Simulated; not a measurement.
Cost and result by functional for the adsorption energy of H2O on monolayer 1H MoS2, one in a 3x3 cell, started at the site 'hollow S-S-S', in the program (plane waves, PAW). Single points on the PBE structure, on one kind of machine; costs are rough ratios of the slab run's core time (references not counted) to the cheapest single point. r2SCAN's cost holds its higher cutoff (500 against 420 eV). Differences are taken against HSE06 for comparison alone: no measured value is at hand, so the table doesn't rank accuracy.

Host crystal: monolayer 1H MoS2, with a band gap (PBE, scalar-relativistic without spin-orbit coupling).

Model: 30-atom slab, 2x2x1 mesh, Fermi-Dirac 0.01 eV, dipole correction, 1 atoms held, the rest relaxed; no symmetry held; no spin, no spin-orbit, no U, no dispersion correction. At the end no host atom lies within bonding distance. In PBE it is, or lies within 0.03 eV of, the lowest of the starts that converged. These notes are the PBE run's. Adsorption energies are against H2O(g). A negative adsorption energy means that the adsorbate is more stable on the surface than in its reference.

```tsv
functional	relative cost	adsorption energy (eV)	less HSE06 (eV)
RPBE	1	0.00	0.03
r2SCAN	2	-0.07	-0.04
HSE06	40	-0.03	0.00
PBE (the relaxed run's value)	–	-0.04	-0.01
```

The values span 0.07 eV, while the single points' costs differ by a factor of roughly 40. Differences are of unrounded values.

The program is a code for electronic structure.
